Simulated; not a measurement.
Start of a relaxation of (AlN)7/(ZnO)7 wurtzite (11-20) superlattice on ZnO:

```
CELL_PARAMETERS angstrom
      5.68024     0.00000     0.00000
      0.00000     5.29381     0.00000
      0.00000     0.00000    21.98204
ATOMIC_POSITIONS crystal
  Al 0.00000 0.00000 0.00000
  N  0.00000 0.37600 0.00000
  Al 0.66667 0.50000 0.00000
  N  0.66667 0.87600 0.00000
  Al 0.50000 0.00000 0.06826
  N  0.50000 0.37600 0.06826
  Al 0.16667 0.50000 0.06826
  N  0.16667 0.87600 0.06826
  Al 0.00000 0.00000 0.13652
  N  0.00000 0.37600 0.13652
  Al 0.66667 0.50000 0.13652
  N  0.66667 0.87600 0.13652
  Al 0.50000 0.00000 0.20479
  N  0.50000 0.37600 0.20479
  Al 0.16667 0.50000 0.20479
  N  0.16667 0.87600 0.20479
  Al 0.00000 0.00000 0.27305
  N  0.00000 0.37600 0.27305
  Al 0.66667 0.50000 0.27305
  N  0.66667 0.87600 0.27305
  Al 0.50000 0.00000 0.34131
  N  0.50000 0.37600 0.34131
  Al 0.16667 0.50000 0.34131
  N  0.16667 0.87600 0.34131
  Al 0.00000 0.00000 0.40957
  N  0.00000 0.37600 0.40957
  Al 0.66667 0.50000 0.40957
  N  0.66667 0.87600 0.40957
  Zn 0.50000 0.00000 0.48100
  O  0.50000 0.37600 0.48100
  Zn 0.16667 0.50000 0.48100
  O  0.16667 0.87600 0.48100
  Zn 0.00000 0.00000 0.55560
  O  0.00000 0.37600 0.55560
  Zn 0.66667 0.50000 0.55560
  O  0.66667 0.87600 0.55560
  Zn 0.50000 0.00000 0.63019
  O  0.50000 0.37600 0.63019
  Zn 0.16667 0.50000 0.63019
  O  0.16667 0.87600 0.63019
  Zn 0.00000 0.00000 0.70479
  O  0.00000 0.37600 0.70479
  Zn 0.66667 0.50000 0.70479
  O  0.66667 0.87600 0.70479
  Zn 0.50000 0.00000 0.77938
  O  0.50000 0.37600 0.77938
  Zn 0.16667 0.50000 0.77938
  O  0.16667 0.87600 0.77938
  Zn 0.00000 0.00000 0.85398
  O  0.00000 0.37600 0.85398
  Zn 0.66667 0.50000 0.85398
  O  0.66667 0.87600 0.85398
  Zn 0.50000 0.00000 0.92857
  O  0.50000 0.37600 0.92857
  Zn 0.16667 0.50000 0.92857
  O  0.16667 0.87600 0.92857
```

Computed with PBE (plane waves to 420 eV, PAW). Spin–orbit coupling is left out. Its k-point mesh 4×5×1, Fermi–Dirac width 0.01 eV.

Held fixed: cell quantities a, b, angles; free forces relaxed under 0.02 eV/Å.

**Question.** What does it relax into, and how much energy is released?

**Answer.** The energy falls by 1.113 eV, and the end has space group Pmc2_1, which the start had and the run cannot lower.

```
CELL_PARAMETERS angstrom
      5.68024     0.00000     0.00000
      0.00000     5.29381     0.00000
      0.00000     0.00000    22.12511
ATOMIC_POSITIONS crystal
  Al 0.99511 0.99333 0.99871
  N  0.98411 0.35688 0.00034
  Al 0.67156 0.49333 0.99871
  N  0.68256 0.85688 0.00034
  Al 0.50038 0.98547 0.06644
  N  0.49238 0.36123 0.06579
  Al 0.16629 0.48547 0.06644
  N  0.17429 0.86123 0.06579
  Al 0.99940 0.98499 0.13555
  N  0.99444 0.36135 0.13587
  Al 0.66727 0.48499 0.13555
  N  0.67223 0.86135 0.13587
  Al 0.49933 0.98480 0.20479
  N  0.49437 0.36112 0.20479
  Al 0.16733 0.48480 0.20479
  N  0.17230 0.86112 0.20479
  Al 0.99940 0.98499 0.27403
  N  0.99444 0.36135 0.27370
  Al 0.66727 0.48499 0.27403
  N  0.67223 0.86135 0.27370
  Al 0.50038 0.98547 0.34314
  N  0.49238 0.36123 0.34378
  Al 0.16629 0.48547 0.34314
  N  0.17429 0.86123 0.34378
  Al 0.99511 0.99333 0.41087
  N  0.98411 0.35688 0.40923
  Al 0.67156 0.49333 0.41087
  N  0.68256 0.85688 0.40923
  Zn 0.50750 0.99658 0.47943
  O  0.51188 0.39380 0.47976
  Zn 0.15917 0.49658 0.47943
  O  0.15478 0.89380 0.47976
  Zn 0.99659 0.01395 0.55644
  O  0.00463 0.39378 0.55721
  Zn 0.67008 0.51395 0.55644
  O  0.66204 0.89378 0.55721
  Zn 0.49772 0.01633 0.63083
  O  0.50235 0.39547 0.63038
  Zn 0.16895 0.51633 0.63083
  O  0.16431 0.89547 0.63038
  Zn 0.99832 0.01640 0.70479
  O  0.00157 0.39534 0.70479
  Zn 0.66835 0.51640 0.70479
  O  0.66509 0.89534 0.70479
  Zn 0.49772 0.01633 0.77874
  O  0.50235 0.39547 0.77919
  Zn 0.16895 0.51633 0.77874
  O  0.16431 0.89547 0.77919
  Zn 0.99659 0.01395 0.85314
  O  0.00463 0.39378 0.85237
  Zn 0.67008 0.51395 0.85314
  O  0.66204 0.89378 0.85237
  Zn 0.50750 0.99658 0.93014
  O  0.51188 0.39380 0.92981
  Zn 0.15917 0.49658 0.93014
  O  0.15478 0.89380 0.92981
```
